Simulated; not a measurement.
Consider a (0001) superlattice of 1 layers of SiC and 3 of AlN (both in the wurtzite type), in-plane lattice that of SiC; the cell holds Si1C1Al3N3 (SiC held in this type, which need not be the stable form).

All values below come from PBE (plane waves to 420 eV, PAW). Scalar-relativistic, without spin–orbit coupling; PBE gaps are too small against experiment. Its k-point mesh 9×9×3, Fermi–Dirac width 0.01 eV.

Task: Predict its period and gap.

Result: period: 10.15 Å
in-plane lattice vector: 3.092 Å
strain of bulk AlN held on this lattice, in plane and along the normal: -1.22 %, then +0.65 %
PBE gap of the superlattice over the mesh and listed points off it: 0.42 eV
